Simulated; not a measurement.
Consider ZnSe in the zinc blende structure (space group F-43m, No. 216; a = 5.733 Å). Axes: x, y, z lie along the cube axes.

One thing is altered: tensor shear ε_xy = +0.57 % (engineering shear γ = 0.0114); the atoms relax in the strained cell.

All numbers come from PBE, without spin-orbit coupling.

Problem. Give the band edges at the high-symmetry points of the new zone, measured from its valence-band maximum.

Solution. 
```json
[
 {"point": "Γ", "valence edge (eV)": "0.00", "conduction edge (eV)": "1.12"},
 {"point": "X", "valence edge (eV)": "-2.04", "conduction edge (eV)": "3.02"},
 {"point": "F₂", "valence edge (eV)": "-1.76", "conduction edge (eV)": "3.51"},
 {"point": "Σ₀", "valence edge (eV)": "-1.76", "conduction edge (eV)": "3.51"},
 {"point": "Y₀", "valence edge (eV)": "-1.68", "conduction edge (eV)": "3.65"},
 {"point": "U₀", "valence edge (eV)": "-1.68", "conduction edge (eV)": "3.65"},
 {"point": "R", "valence edge (eV)": "-0.85", "conduction edge (eV)": "2.41"},
 {"point": "W", "valence edge (eV)": "-2.53", "conduction edge (eV)": "5.36"},
 {"point": "S", "valence edge (eV)": "-0.81", "conduction edge (eV)": "2.49"},
 {"point": "T", "valence edge (eV)": "-2.09", "conduction edge (eV)": "3.04"}
]
```

The gap is 1.12 eV, direct at Γ.

Whether these cells are dynamically stable was not tested. Labels are those of the standard path for the cell's own space group.
